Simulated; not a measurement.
Terminations of the (111) surface of fcc Rh, measured from the surface 'clean 1x1'. Atoms come from or go to: Al: fcc Al, Cr: bcc Cr, antiferromagnetic, Ge: germanium, Rh: fcc Rh, Ru: hcp Ru, S: ⅛ S8(g), Sn: beta tin, Ti: hcp Ti, V: bcc V, W: bcc W, Zn: hcp Zn. ΔE is the energy of forming the row's surface from that one (negative: more stable at these reservoirs); the vacuum level's shift is aligned on the shared bottom. No zero-point or thermal terms. These are constructed structures in small cells; real faces may alloy, dewet or reconstruct in larger ones, and not all known structures of the face are among them. Slabs of about 11 Å, Fermi-Dirac smearing of 0.1 eV. Bottom of the slabs: a bare face, its two planes held. Relaxed from the named starts with such symmetry as they have, on meshes of like density; energies extrapolated to zero smearing; spin only where a row says so; no spin-orbit coupling, no U. Brackets mark spin-polarised runs, whose order is one that fits the cell. A dash marks a value that is undefined for that row (no clear gap, or no work function of a gapped slab) or was not read reliably on its mesh.

These are PBE (plane waves to 420 eV, PAW) values and carry that method's errors.

```tsv
surface	atoms added per 1x1	ΔE per 1x1 (eV)	shift of the vacuum level (eV)	work function (eV)
a pseudomorphic layer of Ti in the other hollow	+1 Ti	-0.27	-0.61	4.54
a pseudomorphic layer of Al in the host's stacking	+1 Al	___	-0.74	4.42
a layer of Ru in place of the second plane	-1 Rh, +1 Ru	-0.03	-0.27	4.86
a layer of Cr in place of the third plane [spin start, no net moment]	+1 Cr, -1 Rh	___	0.08	5.27
a pseudomorphic layer of Sn in the other hollow	+1 Sn	0.54	-1.46	3.70
p(2x2), one Rh site of the top plane empty	-0.25 Rh	0.33	-0.44	4.70
a layer of Zn in place of the second plane	-1 Rh, +1 Zn	-0.57	0.13	5.28
a layer of W in place of the third plane	-1 Rh, +1 W	-0.02	0.14	5.32
a pseudomorphic layer of Ge in the host's stacking	+1 Ge	-0.58	-0.68	4.48
a layer of V in place of the third plane [spin start, no net moment]	-1 Rh, +1 V	-0.57	0.07	5.27
a layer of Ru in place of the third plane	-1 Rh, +1 Ru	___	0.03	5.19
(√3x√3)R30° layer of S, one a cell, on the site that continues the host's stacking	+0.333 S	-0.78	0.02	5.16
```

### Question
Fill in the missing entries.

### Answer

- a pseudomorphic layer of Al in the host's stacking, ΔE per 1x1 (eV): -0.92
- a layer of Cr in place of the third plane [spin start, no net moment], ΔE per 1x1 (eV): 0.01
- a layer of Ru in place of the third plane, ΔE per 1x1 (eV): 0.07
